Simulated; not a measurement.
Take KMgF₃ in the cubic perovskite structure (space group Pm-3m, No. 221; a = 3.991 Å) as the base.

It is then changed as follows: the cell is scaled by 0.9866 in all directions, atoms relaxed at fixed cell.

Levels (PAW): PBEsol (420 eV, no SOC); r2SCAN (500 eV, no spin-orbit coupling); HSE06 (420 eV, no spin-orbit coupling).

One geometry, relaxed with PBEsol, under each level:

| level | band gap | lowest conduction level above the VBM at special points | pressure |
|---|---|---|---|
| PBEsol | 7.42 eV | Γ 7.42 eV; X 10.20 eV; R 10.46 eV; M 11.03 eV | 3.22 GPa |
| r2SCAN | 8.56 eV | Γ 8.56 eV; X 11.26 eV; R 11.55 eV; M 12.11 eV | 2.74 GPa |
| HSE06 | … | … | – |

Give the withheld HSE06 results.


- HSE06, band gap: 9.88 eV
- HSE06, lowest conduction level above the VBM at special points: Γ 9.88 eV; X 12.69 eV; R 13.04 eV

Single points use the geometry relaxed with PBEsol. Their cutoffs differ, which shifts pressures a little. HSE06 gaps are upper bounds (no full band path). The cells carry an imposed strain or load. Whether these cells are dynamically stable was not tested.
